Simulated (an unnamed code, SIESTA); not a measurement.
# GaCuSeS (I2_12_12_1, 8 atoms in the cell) computed with different codes at matched settings

Self-consistent single point.

```
CELL_PARAMETERS angstrom
     -2.73550     2.73909     5.43389
      2.73550    -2.73909     5.43389
      2.73550     2.73909    -5.43389
ATOMIC_POSITIONS crystal
  Ga 0.13037 0.88037 0.25000
  Ga 0.36963 0.61963 0.75000
  Cu 0.63620 0.38620 0.25000
  Cu 0.86380 0.11380 0.75000
  Se 0.25000 0.49201 0.24201
  Se 0.75000 0.00799 0.25799
  S  0.49942 0.25000 0.74942
  S  0.00058 0.75000 0.75058
```

Shared settings, as the unnamed code writes them: kpoints.mp_grid.grid = 3 3 3; magnetization.spin_orbit = true; scf.occupations.method = fermi_dirac; scf.occupations.width = 0.02 eV. Potentials and cutoffs stand in the table.

| code | model | pressure (GPa) | largest force (eV/Å) | cutoff |
|---|---|---|---|---|
| SIESTA | GGA PBEsol with spin-orbit coupling, numerical atomic orbitals DZP, PseudoDojo PBEsol fully relativistic norm-conserving potentials (rewritten from UPF to PSML) | – | 0.385 | grid 300 Ry |
| unnamed code | PBEsol with spin-orbit coupling, PAW files made with PBE | -2.04 | 0.113 | 420 eV |

Size of the force on each atom (eV/Å): Sizes of forces hide their directions.

| code | Ga1 | Ga2 | Cu3 | Cu4 | Se5 | Se6 | S7 | S8 |
|---|---|---|---|---|---|---|---|---|
| SIESTA | 0.385 | 0.384 | 0.293 | 0.291 | 0.344 | 0.349 | 0.178 | 0.173 |
| unnamed code | 0.056 | 0.056 | 0.093 | 0.093 | 0.113 | 0.113 | 0.094 | 0.094 |

A dash marks a value that a program does not give, or that is left out as unsure.

The spread over the programs that give each value: largest force within 0.272 eV/Å.

SIESTA uses small atom-centred bases, whose incompleteness enters pressures, forces and empty levels differently from a plane-wave cutoff.

The shared mesh is coarse (it stands for a supercell whose shortest vector is 16 Å), so the values are not converged in it.

The starting cell comes from a database of computed structures (which also holds hypothetical and non-ambient phases and stackings), without a prior relaxation at this level.

Keys are those of the unnamed code.
